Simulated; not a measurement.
The reference is ScAl$_{3}$ in the Cu3Au type structure (space group Pm-3m, No. 221; a = 4.107 Å; relaxed with 0.1 eV smearing). Axes: x, y, z lie along the cube axes.

All numbers come from PBE, PAW, 420 eV (without spin-orbit coupling).

A first run, uniaxial strain ε_xx = +1.66 %, gives secant values C11 ≈ 170 GPa and C12 ≈ 37 GPa from its stress. A second run applies biaxial strain +0.93 %, plane normal [001], relaxed out of plane.

Question: What does linear elasticity predict for −ε⊥/ε∥ in the second run, and what does the run give?

Answer: Linear elasticity: 2 C12/C11 = 0.44. The run gives 0.45; any difference comes from nonlinear terms at these strains and numerical noise.

Stability against distortions was not tested. The final runs are not spin-polarised.
